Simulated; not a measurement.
Cells marked so need not be the phases stable at ambient conditions, and some may be hypothetical.

By PBEsol, each system below comes out a metal.

Ballistic conductance counts the channels of both spins, as a mean over 0.1 eV about the Fermi level; spin-orbit coupling is left out.

A. Ti$_{2}$C (Fd-3m, not sure to be the ambient phase, 12 atoms a cell, 13.4 Å³ an atom, -5 GPa at this level), current normal to (111)
B. GaNi (Pm-3m, CsCl type, not sure to be the ambient phase, 2 atoms a cell, 11.9 Å³ an atom), current normal to (001)
C. Ta2N (P-3m1, anti-CdI2 type, not sure to be the ambient phase, 3 atoms a cell, 13.6 Å³ an atom, -9 GPa at this level), current normal to (100)
D. ZrIr$_{3}$ (Pm-3m, Cu3Au type, not sure to be the ambient phase, 4 atoms a cell, 15.5 Å³ an atom, -6 GPa at this level), current normal to (111)

Problem. Order them by ballistic conductance per area (lowest first) at the level the program with PBEsol.

Solution. A (0.34 × 10¹⁵ S/m²), C (0.70 × 10¹⁵ S/m²), D (0.93 × 10¹⁵ S/m²), B (1.1 × 10¹⁵ S/m²)
